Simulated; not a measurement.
# bixbyite In2O3: the defect Zr on the In site

These are PBE, PAW (plane waves to 420 eV) values and carry that method's errors. Cell: 80 sites, 1×1×1 repeats of a cell of 80 atoms; final energies on a 2×2×2 Γ-centred mesh. Site at the start: the In site of C3i symmetry (Wyckoff 8b). Energies of charged states are corrected for periodic images (point charge plus alignment at distant sites). Dielectric constants: PBE linear response of the host. Host gap at this level: 0.94 eV. These values are not converged in cell size to better than tenths of an eV. The semilocal functional narrows the gap, so deep levels can fall outside it. Spin–orbit coupling is left out. Each state is the lowest found from its start.

Formation energies E_f are given with the Fermi level at the valence-band maximum. Chemical conditions: In-rich (Δμ(In) = 0.00 eV, Δμ(Zr) = -5.08 eV, bounded by monoclinic ZrO2; only phases computed here count, gases as isolated molecules at 0 K); O-rich (Δμ(In) = -3.89 eV, Δμ(Zr) = -10.26 eV, bounded by monoclinic ZrO2; only phases computed here count, gases as isolated molecules at 0 K). Reference phases: In: tetragonal indium, Zr: hcp Zr.

Charges with a result: +1, 0, −1. Others weren't obtained, and one of them could lie lower, also by skipping a charge.

| charge | moment (μB) | point group | largest move off a lattice site (Å) | image correction with alignment (eV) | E_f, In-rich (eV) | E_f, O-rich (eV) |
|---|---|---|---|---|---|---|
| +1 | not spin-polarised | C3i | 0.10 | 0.20 | -1.48 | -0.18 |
| 0* | quenched | C3i | 0.10 | – | – | – |
| −1† | not spin-polarised | – | 0.10 | 0.00 | – | – |

* At this level the carrier isn't localised at the defect: at charge 0 electrons occupy the conduction band. Such a state is shallow or no state of the defect, and this cell gives it no level.

† Not settled in this cell, so no level is given: charge −1: carriers not clearly localised, level within 0.1 eV of a band edge or past it.

Point groups are those of the whole cell at tolerances of 0.03 and 0.1 Å ("near" where only the looser one holds); none is given for unsettled states.

Starting moments that weren't kept: charge 0 began with 1 μB and ended with 0.0.

Flagged in the runs: a doubtful potential alignment, a host whose relaxation on this sampling wasn't shown to rest, host ions not shown at rest.

All states together cost roughly 2.1 core-hours.
